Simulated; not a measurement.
Take C in the diamond structure (space group Fd-3m, No. 227; a = 3.572 Å) as the base. Axes: x, y, z lie along the cube axes.

The values are results of plane-wave PAW DFT at the PBE level (unnamed code 420 eV), without spin-orbit coupling, earlier PAW set, not measurements.

For the base:

| Item | Result |
|---|---|
| Pressure | 0.00 GPa |
| Band gap | 4.13 eV |
| Shortest interatomic distance | 2.923 bohr |

Perturbation: the symmetric strain tensor [0.0134 0.0042 -0.0094; 0.0042 -0.0036 0.0010; -0.0094 0.0010 -0.0112]; the atoms relax in the strained cell.

Q: Predict the new pressure.

A: The pressure (mean of the normal stresses, compression positive) goes from zero to 0.89 GPa.

Q: What does the calculation give for the band gap after the change?

A: The band gap shrinks by 0.42 eV to 3.71 eV.

Q: Predict the new hole mass.

A: The hole mass (principal values) comes out as 0.27, 0.29, 0.52 mₑ (at Γ).

Q: Predict the new shortest interatomic distance.

A: The shortest interatomic distance shrinks by 0.027 bohr (2.923 bohr → 2.896 bohr).

Effective masses come from finite differences of ±0.01 Å⁻¹. No phonon test of stability was made.
